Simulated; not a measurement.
Cu vacancy + In on the Cu site in fcc Cu

Calculation: PBE, PAW (plane waves to 420 eV). Set-up: 32-site cell; 6×6×6 shifted k-points; start: the Cu site; Cu 2.57 Å away; no spin–orbit coupling; no Hubbard U; not converged in cell size; the relaxation kept the symmetry of the starting site; relaxed from one start, so a lower configuration may exist.

Neighbours after relaxation, in Å: of the emptied site: In 2.33; of the In atom: Cu 2.58, Cu 2.58, Cu 2.58, Cu 2.58, Cu 2.64, Cu 2.64, Cu 2.72, Cu 2.72 (the shell may go on).

Formation energies E_f are those of the neutral cell. Chemical conditions: host crystal and elements as references (Δμ(Cu) = 0.00 eV, Δμ(In) = 0.00 eV; In taken from its element, since no compound that bounds it was computed at this level; only phases computed here count, gases as isolated molecules at 0 K). Reference phases: Cu: fcc Cu, In: tetragonal indium.

```
charge         moment (μB)  point group  largest move off a lattice site (Å)  E_f, host crystal and elements as references (eV)
------  ------------------  -----------  -----------------------------------  -------------------------------------------------
0       not spin-polarised          C2v                                 0.23                                               1.21
```

Point groups are those of the whole cell at tolerances of 0.03 and 0.1 Å ("near" where only the looser one holds); none is given for unsettled states.

All states together cost around 60 core-minutes (rough).
